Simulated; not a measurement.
**MoTe2 (P-6m2, No. 187, 9 atoms in the cell; start mp-1025576; a measured phase of this formula has another space group)**

All values below come from r²SCAN (plane waves, PAW).

Run with plane-wave cutoff 560 eV, 12×12×1 k mesh (along the axes of the cell as run), Fermi–Dirac smearing 0.01 eV, no spin polarisation, scalar-relativistic PAW data made under PBE.

Cell (relaxed at this level):

```yaml
crystal:
  lattice:
    - [3.56285, 0.00000, 0.00000]
    - [-1.78143, 3.08552, 0.00000]
    - [0.00000, 0.00000, 31.62005]
  atoms:
    - { symbol: Te, position: [0.00000, 0.00000, 0.94340] }
    - { symbol: Te, position: [0.00000, 0.00000, 0.05660] }
    - { symbol: Te, position: [0.33333, 0.66667, 0.71059] }
    - { symbol: Te, position: [0.33333, 0.66667, 0.28941] }
    - { symbol: Te, position: [0.33333, 0.66667, 0.17624] }
    - { symbol: Te, position: [0.33333, 0.66667, 0.82376] }
    - { symbol: Mo, position: [0.00000, 0.00000, 0.76714] }
    - { symbol: Mo, position: [0.00000, 0.00000, 0.23286] }
    - { symbol: Mo, position: [0.33333, 0.66667, 0.00000] }
```

| Quantity | Value |
|---|---|
| band gap | 1.08 eV |
| Γ–Γ gap | 3.12 eV |

Note: the cell holds a slab of three MoTe2 layers with a wide vacuum between its repeats along the third axis, so the gaps are those of a trilayer, not of bulk MoTe2. The level has no dispersion term, so the spacing of the layers within the slab can rest on weak binding.

Spin–orbit coupling is not included; it would split the valence band edge, which lies at K here, and so lower the gap somewhat.

Computed values are for the static lattice.

The result took about 2.9 core-minutes (a rough figure).

A start named mp-… is a Materials Project structure, which need not be a measured phase.

The program is an electronic-structure code.
